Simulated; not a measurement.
# Band gap of SiGe (model structure, Pmma, No. 51, 4 atoms in the cell) at several levels of theory

No measured value is used here.

```csv
level (code),value (eV),cell (Å³/atom)
LDA,0.26 (indirect),20.81
PBEsol+SOC,?,21.29
r²SCAN+SOC,0.54 (indirect),21.29
r²SCAN+rVV10,0.54 (indirect),21.20
HSE06+SOC,?,21.29
PBE0,1.54 (indirect),21.29
G0W0@PBEsol+SOC,0.80,21.30
```

Question: What belongs in the gaps?

Answer: 
- PBEsol+SOC, value (eV): 0.24 (indirect)
- HSE06+SOC, value (eV): 0.87 (indirect)

Computed values are for a static lattice. Spin–orbit coupling is included only where a level's name says +SOC; with heavier elements it mostly lowers gaps and can invert bands.  G0W0@PBEsol+SOC: filled d or f shells below the valence bands can shift G0W0 gaps through exchange with them, which wasn't tested here. G0W0@PBEsol+SOC: spin–orbit coupling enters as the shift of the gap found with a semilocal functional. G0W0@PBEsol+SOC: a quasiparticle level at a band edge is in doubt. Density-functional gaps are read on the k mesh and can miss the exact band edges. Values are at the PBEsol cell, except G0W0@PBEsol+SOC, whose cell has nearly the same volume but another shape (c = 5.47 Å instead of 5.54 Å), which can itself shift the gap; LDA at the level's own equilibrium cell; r²SCAN+rVV10 at the level's own relaxed cell. Cutoffs and k meshes differ between the levels. The program's density-functional and Hartree–Fock values are scalar-relativistic unless marked +SOC, with PAW data made under PBE.

A model structure was made by putting elements into a prototype or built by hand; it is no filed structure, need not be a known phase, and can be a saddle point held by its symmetry.
